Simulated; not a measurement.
Base system: CuI in the zinc blende structure (space group F-43m, No. 216; a = 6.078 Å). Axes: x, y, z lie along the cube axes.

Level of theory: PBE (PAW; 420 eV plane waves; without spin-orbit coupling), earlier PAW set.

Before the change:

* **Valence-band top at Γ**: 0.00, 0.00, 0.00 eV

One thing is altered: the symmetric strain tensor [0.0161 0.0123 -0.0002; 0.0123 -0.0183 0.0016; -0.0002 0.0016 -0.0198]; the atoms relax in the strained cell.

Estimate the effect on the energy relative to the base and valence-band top at Γ.

The energy goes up by 4.2 meV/atom; the valence-band top at Γ (three highest levels, from the VBM) becomes 0.00, -0.01, -0.07 eV (base: 0.00, 0.00, 0.00 eV).

With I present, leaving out spin-orbit coupling can change the band edges. The levels and masses belong to the bands next to the band gap. No phonon test of stability was made. The final runs are not spin-polarised.
